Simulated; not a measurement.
Starting structure for a constructed model of the (0001) surface of hcp Ru, (√3x√3)R30° surface alloy, Y on one Ru site of the top plane (bottom of the slab: a bare face, its two planes held).

```
CELL_PARAMETERS angstrom
      4.08210     2.35680     0.00000
     -4.08210     2.35680     0.00000
      0.00000     0.00000    27.00000
ATOMIC_POSITIONS crystal
  Ru 0.33333 0.00000 0.29962
  Ru 0.66667 0.66667 0.29962
  Ru 0.00000 0.33333 0.29962
  Ru 0.33333 0.33333 0.37912
  Ru 0.66667 0.00000 0.37912
  Ru 0.00000 0.66667 0.37912
  Ru 0.33333 0.00000 0.45862
  Ru 0.66667 0.66667 0.45862
  Ru 0.00000 0.33333 0.45862
  Ru 0.33333 0.33333 0.53812
  Ru 0.66667 0.00000 0.53812
  Ru 0.00000 0.66667 0.53812
  Ru 0.33333 0.00000 0.61762
  Ru 0.66667 0.66667 0.61762
  Ru 0.00000 0.33333 0.61762
  Y  0.33333 0.33333 0.70038
  Ru 0.66667 0.00000 0.70038
  Ru 0.00000 0.66667 0.70038
```

Computed with PBE (plane waves to 420 eV, PAW).

Set-up: 18 atoms, 10.8 Å thick at the start with caps and adatoms (thin: gaps and levels are the slab's own); mesh 9x9x1; 0.1 eV smearing; dipole correction on; 6 atoms held, the rest relaxed; held to the start's symmetry, so lower structures may exist; no spin, no spin-orbit, no U. Held atoms (counted from 1): 1, 2, 3, 4, 5, 6.

Question: Which atoms move most when this structure relaxes, how far, and what energy is gained?

Answer: the energy falls by 1.61 eV; 3 Ru–Y bonds broke. It is one candidate, not shown to be the stable structure of the face. Moves over a fifth of the largest (Å, atoms counted from 1):

```csv
atom,Δx,Δy,Δz
Y16,0.00,0.00,0.88
```

Path of the relaxation:

```tsv
step	E − E_final (eV)	largest force component (eV/Å)
1	1.614	3.153
2	0.906	2.178
3	0.409	1.574
4	0.120	0.865
5	0.012	0.230
6	0.002	0.053
7	0.000	0.003
```
